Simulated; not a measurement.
Cell and atoms of amorphous Al45O72H9: The frame is taken from the quench, at a set temperature of 300 K (mean kinetic temperature of the stretch 361 K), run with the CHGNet potential and a short-range wall. O atoms were pushed apart under 1.9 Å during the dynamics, to hinder bonds among them. The volume is set by the preparation, not predicted. It is a model cell: composition and starting density were chosen by hand, and all elements were melted together. The stretch lasted under a few ps.

```
Al5HO8
1.0
   10.76450     0.00000     0.00000
    0.00000    10.76450     0.00000
    0.00000     0.00000    10.76450
Al O H
45 72 9
Cartesian
  5.76271   8.70476   8.94656
  7.56399   3.02814   7.99547
  2.67361   5.15725  10.23449
  6.00970   5.36114   9.07651
  2.51916   2.99800   4.82057
  0.70838   7.15923   1.48667
  0.60761   7.17286   9.16028
  8.88333   1.38691  10.12933
  5.31128  10.68369   0.90364
  0.68375   9.53979   4.08978
  3.48540   8.57535   2.37109
  1.36679   1.19261   7.35827
  1.56027   7.68176   5.96444
  2.87474   3.69969   7.84603
  8.40211  10.60757   4.68524
 10.68602   5.17740   4.09467
  7.89211   3.29992   4.24122
  3.98952   6.55543   7.40374
  0.12264   3.77173   8.56050
 10.46776   0.32540   2.26993
  9.08181   5.52553   7.64511
  7.62902   5.91025   2.75942
  9.63527   8.93569  10.51993
  4.56692   3.70698   2.80778
  5.10678   3.07567  10.42534
  2.96131   9.14850   8.18583
  1.76992   4.15831   2.32219
  4.07940   6.64802   4.30597
  8.65189   6.09693  10.43594
  1.69882   9.74912   0.14276
  3.38895   0.91059   9.66114
  6.49252   8.31153   4.07141
  2.54145   1.08416   2.04002
  9.72547   7.51417   4.86980
  8.95632  10.73426   7.90485
  6.67847   9.50821   6.55841
  5.06582   1.24496   7.16170
  1.19405   2.13623  10.64367
  5.32451   3.76961   5.63990
  6.08488   7.43169   0.71312
  5.96465   0.99180   4.14203
  2.95773   0.06497   5.47605
  7.03980   6.25184   5.80507
  7.42152   3.81645   0.98817
  8.98028   8.42261   2.41639
  4.35590   8.18422   7.96671
  1.65768   7.98427   7.85261
  9.93964  10.62925   3.88876
  0.03205   5.60952   8.36785
  8.73385   6.50961   6.25392
  9.19537   6.23649   3.55065
  4.59405   0.72294   5.53701
  1.75177   8.64454   1.57842
  5.97215   9.22230   0.03550
  0.89468   2.97668   1.45155
  5.10078   1.09466  10.24099
  2.33894   9.26096   4.82792
  9.45823   9.83866   1.37839
 10.72339   8.18668   3.11407
  9.40135   7.47840   9.31379
  0.50803   8.82040  10.00958
  0.87512   0.44109   0.73570
  0.64902   5.57204   2.31625
  3.22069   4.71058   1.35898
  7.28535   7.87949   2.14407
  5.56336   3.55637   1.29535
  7.75709   4.10933   2.69552
  2.67336   6.97137   3.30449
  2.74722   5.48796   8.27898
  4.32625   7.35052   1.27206
  3.75012   2.04127   8.19575
  1.54527   6.44522  10.65291
  5.59643   5.54830   7.30026
  6.54651   6.48901   4.00363
  5.60563  10.40425   7.65740
  1.47432   0.20045   3.05267
  7.02031   4.40641   5.38800
  1.45101   4.17146   4.10152
  2.64599  10.64168   7.20602
  9.12346   3.73636   7.49107
  3.24802   9.68981   9.81377
  6.17407   2.61617   7.03417
  1.23207   3.00563   7.29687
  3.26812   6.89364   5.87097
  3.51838   3.65362   6.03436
  9.64746   7.29945   0.92978
  8.14205   1.48241   8.44187
  6.34598   7.94055   5.90269
  1.50622   0.84443   9.16379
  9.16961  10.42393   9.69836
  8.41550   8.72645   4.13124
  1.66730   3.74491   9.60163
  4.76795   8.18894   3.67395
  6.12192   0.56519   2.32709
  7.78844   1.52720   4.22276
  9.57831   3.77428   4.76963
  4.37096   4.50981   9.80873
  9.69381   1.97099   2.43786
  3.82939  10.35822   1.91198
  3.10666   2.55671   3.04289
  7.28247   5.86778   0.86518
  6.50694  10.08636   4.65930
 10.56345   0.29839   7.13990
  7.86289   2.01970   0.73813
  8.27815  10.26731   6.46879
  0.05202   8.72605   5.67402
  5.55089   2.72628   4.11367
  9.05735   4.49437   0.39596
  4.42916   4.94994   4.10117
  7.83718   5.52447   8.86340
  5.83810   6.99670   9.70928
 10.21972   2.65093   9.85940
  0.48545   6.41008   5.22275
  6.65566   3.58041   9.54407
  7.42613   8.85127   8.29427
  1.94518   1.43773   5.48065
  2.95575   1.79101   0.38888
  6.85269   1.20062   1.89612
  9.72326   3.88923  10.69382
  2.01204   6.31073   3.11254
  8.80280   1.92584   1.76659
  9.64012   3.71692   5.76878
  0.04278  10.25608   6.59105
  7.98943   8.10191   8.58455
 10.49435   2.65921   2.05033
  3.97452   6.37298   1.27274
```

The numbers are results of PBE, scalar-relativistic without spin-orbit coupling (plane waves to 420 eV, PAW), not measurements. Sampling: the zone centre alone; Fermi-Dirac width 0.02 eV; no spin polarisation.

### Question
What static pressure (without the ions' kinetic part) does the frame have on this sampling and cutoff?

### Answer
2.88 GPa

### Question
Give the DFT forces beside those of the CHGNet potential, and the mean absolute difference of the components.

### Answer

| atom | Fx | Fy | Fz | Fx CHGNet | Fy CHGNet | Fz CHGNet |
|---|---|---|---|---|---|---|
| Al1 | -0.05 | 0.76 | 2.09 | -0.18 | 0.60 | 1.68 |
| Al2 | -0.18 | 0.34 | 0.81 | -0.20 | 0.45 | 0.73 |
| Al3 | 0.24 | -1.29 | 0.49 | 0.31 | -1.12 | 0.49 |
| Al4 | 0.21 | -1.20 | -0.11 | 0.18 | -0.91 | -0.02 |
| Al5 | -1.88 | -1.13 | -0.80 | -1.70 | -0.98 | -0.89 |
| Al6 | -0.72 | -0.27 | 0.47 | -0.64 | -0.32 | 0.51 |
| Al7 | 0.08 | 0.17 | 0.18 | -0.02 | 0.05 | 0.03 |
| Al8 | -0.51 | 0.76 | -0.19 | -0.46 | 0.67 | -0.03 |
| Al9 | -0.37 | -0.55 | -1.54 | -0.43 | -0.50 | -1.08 |
| Al10 | 0.16 | 0.54 | -0.18 | 0.26 | 0.29 | -0.25 |
| Al11 | -1.42 | -0.94 | 0.79 | -0.96 | -0.60 | 0.80 |
| Al12 | 0.34 | 0.20 | 0.37 | 0.26 | 0.14 | 0.36 |
| Al13 | 0.04 | -0.11 | -0.45 | 0.14 | -0.08 | -0.36 |
| Al14 | -0.90 | -0.51 | -0.13 | -0.69 | -0.48 | -0.23 |
| Al15 | 0.04 | -0.38 | -0.24 | -0.06 | -0.30 | -0.12 |
| Al16 | 0.16 | -0.10 | -1.13 | 0.07 | -0.07 | -0.93 |
| Al17 | 0.43 | 0.07 | 0.20 | 0.33 | 0.19 | 0.11 |
| Al18 | -0.44 | -1.55 | 0.31 | -0.17 | -1.40 | 0.43 |
| Al19 | 0.71 | -0.34 | -0.67 | 0.54 | -0.14 | -0.54 |
| Al20 | 0.99 | 0.49 | -0.48 | 0.61 | 0.65 | -0.58 |
| Al21 | 1.60 | 0.97 | 0.27 | 1.30 | 0.71 | 0.34 |
| Al22 | 1.08 | 0.68 | -0.17 | 0.70 | 0.49 | -0.37 |
| Al23 | -0.16 | -0.41 | 0.68 | -0.40 | -0.38 | 0.63 |
| Al24 | -0.06 | 0.19 | -0.89 | -0.06 | 0.25 | -0.83 |
| Al25 | 0.23 | -2.25 | 0.21 | 0.11 | -1.92 | 0.27 |
| Al26 | -2.01 | 1.23 | -0.54 | -1.69 | 1.23 | -0.70 |
| Al27 | 0.51 | 0.80 | -0.78 | 0.70 | 0.78 | -0.66 |
| Al28 | -0.24 | 0.23 | -0.38 | 0.08 | 0.26 | -0.12 |
| Al29 | 1.35 | 0.95 | 0.31 | 0.84 | 0.95 | 0.22 |
| Al30 | -0.22 | -0.88 | -0.55 | -0.24 | -0.60 | -0.48 |
| Al31 | -1.03 | -0.41 | -1.27 | -0.85 | -0.42 | -1.22 |
| Al32 | 0.53 | 0.17 | -0.80 | 0.43 | 0.23 | -0.85 |
| Al33 | 0.34 | 0.20 | -0.46 | 0.62 | 0.18 | -0.44 |
| Al34 | 0.35 | -0.54 | -0.40 | 0.34 | -0.52 | -0.27 |
| Al35 | 0.73 | 0.83 | 2.17 | 0.76 | 0.70 | 2.19 |
| Al36 | 0.15 | 0.11 | -0.17 | 0.10 | 0.26 | -0.06 |
| Al37 | -0.70 | -0.07 | 1.12 | -0.56 | -0.10 | 0.89 |
| Al38 | -0.66 | 0.18 | -1.14 | -0.42 | 0.12 | -1.01 |
| Al39 | 0.30 | 0.66 | -0.51 | 0.35 | 0.47 | -0.39 |
| Al40 | 0.10 | 1.06 | 0.23 | 0.16 | 0.81 | 0.32 |
| Al41 | 0.16 | -0.25 | 0.24 | 0.03 | -0.42 | 0.15 |
| Al42 | 0.10 | -1.71 | -0.54 | 0.19 | -1.57 | -0.58 |
| Al43 | -1.31 | -0.87 | -0.91 | -1.21 | -0.84 | -0.74 |
| Al44 | 0.14 | -0.63 | -0.69 | 0.12 | -0.24 | -0.51 |
| Al45 | 1.64 | -0.55 | -0.32 | 1.27 | -0.49 | -0.45 |
| O46 | 0.84 | -0.64 | 0.04 | 0.77 | -0.70 | 0.14 |
| O47 | -0.06 | -0.48 | -1.01 | -0.14 | -0.45 | -0.88 |
| O48 | 0.92 | -0.04 | 0.89 | 1.00 | -0.07 | 0.80 |
| O49 | -1.61 | -1.12 | -0.29 | -1.33 | -0.92 | -0.33 |
| O50 | -0.30 | 0.53 | -0.05 | -0.26 | 0.52 | -0.12 |
| O51 | -0.17 | -0.11 | 0.74 | -0.13 | -0.06 | 0.73 |
| O52 | 0.44 | 0.56 | -1.65 | 0.38 | 0.59 | -1.43 |
| O53 | 2.16 | 0.44 | -1.10 | 1.87 | 0.39 | -1.07 |
| O54 | -0.27 | 0.18 | -0.05 | -0.33 | 0.22 | -0.21 |
| O55 | -0.45 | -0.79 | -0.08 | -0.61 | -0.79 | -0.07 |
| O56 | 0.81 | 0.53 | 1.03 | 0.72 | 0.51 | 0.87 |
| O57 | 0.05 | 0.18 | 0.50 | 0.06 | 0.22 | 0.36 |
| O58 | -0.71 | -0.08 | 0.16 | -0.63 | -0.16 | 0.11 |
| O59 | -0.31 | -0.04 | 0.30 | -0.36 | 0.03 | 0.32 |
| O60 | -0.76 | -0.16 | 0.14 | -0.59 | -0.38 | -0.04 |
| O61 | 1.65 | 0.07 | -0.06 | 1.80 | 0.16 | -0.01 |
| O62 | -0.51 | 0.69 | 0.60 | -0.30 | 0.53 | 0.57 |
| O63 | 0.08 | 0.22 | 0.62 | -0.06 | 0.21 | 0.55 |
| O64 | -0.62 | 0.29 | 0.47 | -0.57 | 0.26 | 0.39 |
| O65 | -1.46 | 0.53 | -0.59 | -1.18 | 0.54 | -0.47 |
| O66 | 1.02 | -0.53 | 0.37 | 0.91 | -0.60 | 0.43 |
| O67 | -0.45 | 0.33 | 0.35 | -0.42 | 0.20 | 0.41 |
| O68 | 1.15 | 1.43 | -0.04 | 1.01 | 1.25 | -0.17 |
| O69 | 1.79 | 0.63 | -0.90 | 1.66 | 0.58 | -0.87 |
| O70 | 0.95 | -1.55 | -0.91 | 0.59 | -1.43 | -0.93 |
| O71 | 0.49 | 0.36 | 0.46 | 0.40 | 0.52 | 0.54 |
| O72 | -0.93 | 0.86 | -0.80 | -0.78 | 0.82 | -0.69 |
| O73 | -0.91 | 0.66 | -0.77 | -0.85 | 0.55 | -0.63 |
| O74 | -0.02 | -0.67 | 1.35 | 0.17 | -0.79 | 1.25 |
| O75 | 0.20 | -0.41 | 0.80 | 0.35 | -0.49 | 0.79 |
| O76 | -1.49 | -0.55 | 1.16 | -1.50 | -0.50 | 1.15 |
| O77 | -0.07 | 0.43 | 0.96 | -0.01 | 0.43 | 0.78 |
| O78 | -0.06 | -0.72 | 0.18 | 0.03 | -0.77 | 0.22 |
| O79 | 0.76 | -2.17 | 0.44 | 0.63 | -1.98 | 0.45 |
| O80 | 0.82 | 0.59 | -0.01 | 0.87 | 0.54 | -0.05 |
| O81 | -0.57 | 1.85 | 1.39 | -0.55 | 1.46 | 1.45 |
| O82 | -1.38 | 0.02 | -1.63 | -1.30 | 0.10 | -1.44 |
| O83 | -0.80 | 0.44 | 0.54 | -0.70 | 0.44 | 0.47 |
| O84 | -0.08 | -0.06 | 0.02 | -0.32 | -0.01 | 0.12 |
| O85 | 2.09 | 0.39 | 2.54 | 1.80 | 0.42 | 2.34 |
| O86 | -0.17 | 0.57 | -0.03 | 0.01 | 0.46 | 0.02 |
| O87 | 0.65 | -1.03 | 0.94 | 0.60 | -1.04 | 0.98 |
| O88 | 0.10 | -0.90 | 0.55 | 0.22 | -0.79 | 0.59 |
| O89 | 1.10 | 1.75 | 0.70 | 1.10 | 1.53 | 0.89 |
| O90 | -0.30 | 0.87 | -0.99 | -0.31 | 0.94 | -0.97 |
| O91 | -0.42 | -0.66 | 1.15 | -0.34 | -0.54 | 1.05 |
| O92 | 0.89 | -0.52 | 0.92 | 0.65 | -0.61 | 0.95 |
| O93 | -0.94 | 0.99 | -0.54 | -0.97 | 0.83 | -0.44 |
| O94 | 1.73 | 1.70 | -0.90 | 1.74 | 1.73 | -0.81 |
| O95 | -0.87 | -0.87 | 1.27 | -0.71 | -0.90 | 1.12 |
| O96 | 0.45 | 0.39 | 0.47 | 0.48 | 0.26 | 0.34 |
| O97 | 0.32 | 0.93 | -0.91 | 0.13 | 0.82 | -1.10 |
| O98 | -0.29 | -0.07 | -1.54 | -0.09 | 0.08 | -1.37 |
| O99 | -0.30 | -0.10 | -0.61 | -0.34 | -0.15 | -0.74 |
| O100 | 0.58 | 0.00 | 0.49 | 0.30 | 0.01 | 0.41 |
| O101 | -2.14 | 0.01 | 0.12 | -1.71 | -0.15 | -0.07 |
| O102 | 0.27 | 0.92 | 0.27 | 0.31 | 0.84 | 0.26 |
| O103 | 0.43 | -0.11 | -0.10 | 0.35 | -0.09 | -0.12 |
| O104 | 0.33 | -0.58 | -0.40 | 0.39 | -0.57 | -0.34 |
| O105 | -0.82 | -0.10 | -2.72 | -0.89 | -0.11 | -2.73 |
| O106 | -0.12 | 1.19 | 0.47 | -0.13 | 1.11 | 0.38 |
| O107 | -0.34 | 0.26 | -0.41 | -0.34 | 0.25 | -0.36 |
| O108 | 1.16 | -0.24 | -1.09 | 0.89 | -0.40 | -0.86 |
| O109 | 0.56 | -0.71 | -0.31 | 0.51 | -0.69 | -0.29 |
| O110 | -0.03 | 0.83 | 0.18 | 0.00 | 0.76 | 0.19 |
| O111 | 0.09 | 0.30 | 0.45 | -0.01 | 0.40 | 0.33 |
| O112 | -0.19 | -1.29 | 0.18 | -0.12 | -1.06 | 0.09 |
| O113 | -0.37 | -0.08 | 0.51 | -0.35 | -0.06 | 0.43 |
| O114 | -0.46 | -0.12 | 0.39 | -0.38 | -0.27 | 0.45 |
| O115 | -1.09 | 0.13 | -0.17 | -0.92 | 0.28 | -0.40 |
| O116 | -0.76 | 0.95 | -0.16 | -0.84 | 1.07 | -0.32 |
| O117 | 0.17 | 0.31 | 0.39 | 0.06 | 0.24 | 0.28 |
| H118 | -0.83 | -0.93 | 0.55 | -0.88 | -1.00 | 0.54 |
| H119 | -0.65 | -0.07 | 0.72 | -0.49 | 0.03 | 0.50 |
| H120 | -0.97 | -0.60 | -0.23 | -0.99 | -0.58 | -0.25 |
| H121 | 1.27 | 0.61 | 0.60 | 1.16 | 0.53 | 0.53 |
| H122 | -0.02 | -0.20 | -0.63 | -0.11 | -0.12 | -0.45 |
| H123 | -0.54 | -0.25 | -0.05 | -0.49 | -0.26 | -0.08 |
| H124 | 0.84 | -0.38 | -0.30 | 0.92 | -0.39 | 0.04 |
| H125 | -0.31 | -0.67 | -0.35 | -0.42 | -0.85 | -0.26 |
| H126 | -0.10 | 1.04 | 0.46 | 0.05 | 0.98 | 0.33 |
(forces in eV/Å)
Mean absolute difference 0.109 eV/Å against an r.m.s. DFT component of 0.79 eV/Å.
